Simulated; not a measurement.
We consider fluorite HgF2, described by PBE0 (plane waves, PAW).

Settings: plane-wave cutoff 460 eV, 8×8×8 k mesh, Fermi–Dirac smearing 0.01 eV, scalar-relativistic PAW data made under PBE.

Cell (relaxed at this level):

```cif
data_F2Hg
_chemical_formula_sum 'Hg1 F2'
_space_group_name_H-M_alt 'P 1'
_space_group_IT_number 1
_cell_length_a 3.93263
_cell_length_b 3.93263
_cell_length_c 3.93263
_cell_angle_alpha 60.000
_cell_angle_beta 60.000
_cell_angle_gamma 60.000
loop_
_space_group_symop_operation_xyz
  'x, y, z'
loop_
_atom_site_label
_atom_site_type_symbol
_atom_site_fract_x
_atom_site_fract_y
_atom_site_fract_z
_atom_site_occupancy
Hg1 Hg 0.00000 0.00000 0.00000 1
F1 F 0.25000 0.25000 0.25000 1
F2 F 0.75000 0.75000 0.75000 1
```

Question: Predict the bulk modulus B0, band gap and pressure derivative B′ of the bulk modulus.

Answer: 
bulk modulus B0: 101 GPa
band gap: 3.63 eV (on the SCF k mesh)
pressure derivative B′ of the bulk modulus: 5.0

Spin–orbit coupling is not included.

Computed values are for the static lattice.

It cost roughly 10 core-minutes of CPU time.
